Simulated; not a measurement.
Run on HgS (F-43m, 2 atoms in the cell): zone-centre phonon calculation.

Computed with PBE (plane waves, PAW).

```yaml
crystal:
  lattice:
    - [0.00000, 2.91038, 2.91038]
    - [2.91038, 0.00000, 2.91038]
    - [2.91038, 2.91038, 0.00000]
  atoms:
    - { symbol: Hg, position: [0.00000, 0.00000, 0.00000] }
    - { symbol: S, position: [0.25000, 0.25000, 0.25000] }
```

Reference input (self-consistent single point, DFT, PBE, plane waves, default PAW files): basis.ecutwfc = 420 eV; kpoints.mp_grid.grid = 7 7 7; hamiltonian.xc = pbe; hamiltonian.pseudopotentials = {kind: paw} (the program's default PAW files); scf.occupations.method = fermi_dirac; scf.occupations.width = 0.05 eV. This run's input differs from it in these lines:

Input:
```diff
@@ -12,3 +12,3 @@
 kpoints:
-  mp_grid: { grid: [7, 7, 7] }
+  mp_grid: { grid: [22, 22, 22] }
 hamiltonian:
@@ -18,6 +18,4 @@
   occupations: { method: fermi_dirac, width: 0.05 }
-output:
-  forces: true
-  eigenvalues: true
-  stress: true
+phonons:
+  method: dfpt
```

The program printed (abridged):

```
SCF iter   1: F=—  HF=-14715.741501 eV  |F-HF|=—  |Δ(HF+E_count)|=         —  Δρ=9.64e-4  dr2=5.26e-4  ethr=1.77e-3  ⟨swp⟩=6.0  Hψ=72838  notcnv=0
all-band conjugate gradients solve this SCF's bands
preconditioner: auto → none
SCF iter   2: F=—  HF=-14715.741848 eV  |F-HF|=—  |Δ(HF+E_count)|=   3.47e-4  Δρ=4.53e-4  dr2=7.44e-5  ethr=2.02e-6  ⟨swp⟩=2.5  Hψ=31906  notcnv=0
   [... lines left out ...]
SCF iter   5: F=—  HF=-14715.741906 eV  |F-HF|=—  |Δ(HF+E_count)|=   3.05e-6  Δρ=1.24e-5  dr2=3.88e-8  ethr=5.09e-9  ⟨swp⟩=2.0  Hψ=21687  notcnv=0
SCF iter   6: F=—  HF=-14715.741906 eV  |F-HF|=—  |Δ(HF+E_count)|=   1.44e-7  Δρ=2.88e-6  dr2=2.03e-9  ethr=1.49e-10  ⟨swp⟩=2.0  Hψ=21686  notcnv=0
SCF iter   7: F=—  HF=-14715.741906 eV  |F-HF|=—  |Δ(HF+E_count)|=   9.06e-9  Δρ=2.48e-7  dr2=3.49e-11  ethr=7.82e-12  ⟨swp⟩=2.0  Hψ=21694  notcnv=0
SCF iter   8: F=-14715.741906 eV  HF=-14715.741906 eV  |F-HF|=5.46e-12  |Δ(HF+E_count)|=  6.73e-11  Δρ=7.61e-8  dr2=1.94e-12  ethr=1.00e-12  ⟨swp⟩=6.0  Hψ=59666  notcnv=0
SCF 1 converged in 8 iterations: F = -14715.741906 eV  dr2 = 1.94e-12
DFPT response loops at Γ: preconditioner auto → Kerker (q_TF=auto, 2.452 Å⁻¹) (partly filled bands, converged f_vac=0.113) …
Free energy (F): -14715.741906 eV
Internal energy: -14715.741751 eV  (E = F + TS)
E sigma→0 (E₀):  -14715.741828 eV
Entropy (-TS):   -0.000155 eV (-0.077 meV/atom)
Fermi energy:    8.744934 eV
--- Phonons (Γ-DFPT): 2 representative perturbations + reference, on 834 of 10648 k-points (Σ response iterations 6) ---
  k mesh reduced under 8 symmetry operations, with k and −k counted as one. Each operation leaves every solved displacement unchanged or reverses it
  ASR residual: 4.655e-5 → 0.000e0 eV/Å²; symmetrization residual: 2.996e-6 eV/Å²
  ASR residual per site (eV/Å²): 3.83e-5 4.65e-5
  Γ frequencies (cm⁻¹): 0.00 0.00 0.00 187.22 187.22 187.22
  non-analytic LO–TO correction: not included (Born effective charges unavailable; polar crystals: no LO–TO splitting at Γ)
```

The run converged in 8 iterations. 

Summary of the result:
```
Quantity                                                                  Result
--------------------------------------------------------  ----------------------
Free energy E − TS (on the zero of these files)                   -14715.7419 eV
Fermi level (on the code's own zero)                                     8.74 eV
Zone-centre frequencies (cm⁻¹; negative means imaginary)  0, 0, 0, 187, 187, 187
```

The starting cell has typed, rounded lattice constants, without a prior relaxation at this level. Its lattice was rescaled by up to half a per cent.

Cost on one core of a shared machine: roughly 3 min.
